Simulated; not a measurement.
Input:

End structure of a constructed model of the (111) surface of silicon, (√3x√3)R30° Al adatom at H3 (bottom of the slab: 3 H on 3 bottom sites):

```xyz
28
Lattice="5.8018 3.3497 0.0000 -5.8018 3.3497 0.0000 0.0000 0.0000 29.0000" Properties=species:S:1:pos:R:3 pbc="T T T"
Si     0.0000     0.0000     9.6418
Si    -1.9339     3.3497     9.6418
Si     1.9339     3.3497     9.6418
Si    -3.8679     2.2331    10.4313
Si     0.0000     2.2331    10.4313
Si     3.8679     2.2331    10.4313
Si    -3.8632     2.2304    12.7941
Si    -0.0047     2.2304    12.7941
Si     3.8679     2.2385    12.7941
Si    -1.9339     1.1166    13.6092
Si     1.9339     1.1166    13.5700
Si     0.0000     4.4662    13.5700
Si    -1.9339     1.1166    15.9933
Si     1.9339     1.1166    15.9302
Si     0.0000     4.4662    15.9302
Si     0.0233    -0.0135    16.7317
Si    -1.9339     3.3766    16.7317
Si     1.9106     3.3362    16.7317
Si     0.0022    -0.0012    19.0997
Si    -1.9339     3.3522    19.0997
Si     1.9318     3.3484    19.0997
Si    -3.8424     2.2184    19.9497
Si    -0.0255     2.2184    19.9497
Si     3.8679     2.2625    19.9497
H      0.0061    -0.0035     8.1378
H     -1.9339     3.3567     8.1378
H      1.9278     3.3462     8.1378
Al    -1.9339     1.1166    21.2430
```

Slab: 28 atoms, 12.7 Å thick at the start with caps and adatoms (thin: gaps and levels are the slab's own); k 3x3x1, smearing 0.025 eV, dipole-corrected; single point; on the structure that PBE left under its start's symmetry; no spin, no spin-orbit, no U. In PBE it lies 0.11 eV a 1x1 cell over the lowest computed structure of the same composition ((√3x√3)R30° Al adatom at T4).

Task: What highest filled level below the top vacuum level does HSE06, at the PBE geometry give?

Result: 4.65 eV

Task: Give the gap of the slab on its k-mesh at the level HSE06, at the PBE geometry.

Result: 0.94 eV
